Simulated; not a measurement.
An input (Kohn–Sham DFT with the PBE functional, run with PAW and 420 eV plane waves, without spin-orbit coupling):

Input:
```yaml
crystal:
  lattice:
    - [0.0376471663, 2.201588671, 2.201588671]
    - [2.201588671, 0.0376471663, 2.201588671]
    - [2.2392358373, 2.2392358373, 0]
  atoms:
    - { symbol: Al, position: [0, 0, 0] }
    - { symbol: N, position: [0.25, 0.25, 0.25] }
basis: { ecutwfc: 420, ecutrho_ratio: 4, xc_grid: 2, fft_grid_basis: typed }
kpoints: { mp_grid: { grid: [13, 13, 13] } }
hamiltonian:
  xc: pbe
  dispersion: none
  pseudopotentials: { kind: paw }
scf: { occupations: { method: fermi_dirac, width: 0.05 }, convergence: { dr2_threshold: 0.0000000002 } }
relax: { f_tol: 0.005, max_steps: 50 }
output: { forces: true, stress: true }
checkpoint: { write: state.ck, write_every: 1000 }
```

Q: Which symmetry and how many k-points will the program report, and about how many plane waves at Γ?

A: Space group Imm2 (ITA 44) with 4 operations, k-points 343 of 2197, and 411 plane waves at Γ.

The cells carry an imposed strain or load. Stability against distortions was not tested. The cell was made from AlN in the zinc blende structure (space group F-43m, No. 216) by this change: tensor shear ε_xy = +1.71 %. This is not the structure that AlN has at room temperature and ambient pressure.
